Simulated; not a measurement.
# A computed series for ZnCu2SnS4: point defects

Start from an 8-atom supercell of ZnCu₂SnS₄ (space group I-4, No. 82; a = 5.374 Å, c = 10.754 Å) at its relaxed geometry.

One neutral defect a cell, atoms relaxed at fixed cell.

Computed with PBEsol, PAW, 420 eV (spin-orbit coupling left out).

| change | largest displacement of a host atom from its site in the perfect cell | pressure |
|---|---|---|
| perfect supercell | – | 0.0 GPa |
| Al on a Cu site, symmetric start | 0.21 Å | 8.2 GPa |
| Cu on a Sn site (antisite) | [?] | [?] |
| Sn on a Cu site (antisite), symmetric start | 0.26 Å | 17.8 GPa |
| Cu on a Zn site (antisite) | 0.05 Å | -2.7 GPa |

Task: Complete the table.

Result: 
- Cu on a Sn site (antisite), largest displacement of a host atom from its site in the perfect cell: 0.14 Å
- Cu on a Sn site (antisite), pressure: -7.9 GPa

The cell is small, so the values are those of an ordered compound at a high defect concentration; dilute-limit values will differ. A case with no gap was solved on a k-mesh chosen for an insulator, which is coarse for it. Defects with a symmetric start kept the site's symmetry and may sit on a saddle; the others started slightly shaken. Starting moments died away, wholly or in part, for Al on a Cu site, Cu on a Sn site (antisite), Sn on a Cu site (antisite) and Cu on a Zn site (antisite); another magnetic solution may exist. Spin-polarised in the final run: Al on a Cu site, Cu on a Sn site (antisite), Sn on a Cu site (antisite) and Cu on a Zn site (antisite); the other runs are not.
